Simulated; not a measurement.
# A computed series for ZnS: response to strain

Base system: ZnS in the wurtzite structure (space group P6_3mc, No. 186).

```xyz
4
Lattice="3.7383 0.0000 0.0000 -1.8691 3.2374 0.0000 0.0000 0.0000 6.1429" Properties=species:S:1:pos:R:3 pbc="T T T"
Zn     0.0000     2.1583     0.0036
Zn     1.8691     1.0791     3.0751
S      0.0000     2.1583     2.2999
S      1.8691     1.0791     5.3714
```

Cartesian axes are those of the cell as printed.

Strains are applied to the cell and any free atomic positions relax.

The values are results of LDA/PAW, no spin-orbit coupling, not measurements.

Notes on the quantities. energy relative to the base: free energy F.

```tsv
uniaxial strain ε_zz (%)	energy relative to the base (meV/atom)
0	0.0
0.6	0.3
1.2	?
1.8	3.0
2.4	5.3
3	8.3
```

Task: Fit ΔE = Aε² + Bε³ (ε in %) to the rows shown and predict the withheld row.

Result: Least squares on the printed values gives A = 0.920 and B = 0.00060 meV/atom (largest residual 0.0 meV/atom). Energies rounded to 0.1 meV/atom don't settle the size or even the sign of B, so only A carries meaning here. The fit predicts 1.3 meV/atom, and the run gives 1.4 meV/atom, in agreement.

Whether these cells are dynamically stable was not tested.
